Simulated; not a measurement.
Al_Nb in metastable rock-salt NbN (start: the Nb site; 64-site cell, 4×4×4 shifted sampling), Nb-rich (Δμ(Nb) = 0.00 eV, Δμ(Al) = -0.82 eV, bounded by wurtzite AlN; only phases computed here count, gases as isolated molecules at 0 K). Computed with PBE, PAW (plane waves to 420 eV). In charge state 0 (not spin-polarised) the formation energy is 0.82 eV. The crystal has 4.63 × 10^22 Nb sites per cm³.

**Question.** Estimate the equilibrium concentration at 1300 K in the dilute limit, leaving out vibrational entropy and degeneracy.

**Answer.** kT = 0.1120 eV; c = N exp(−E_f / kT) = 4.63 × 10^22 × exp(−7.3) ≈ 3 × 10^19 cm^-3. An error of 0.2 eV in E_f moves this by a factor of 6.
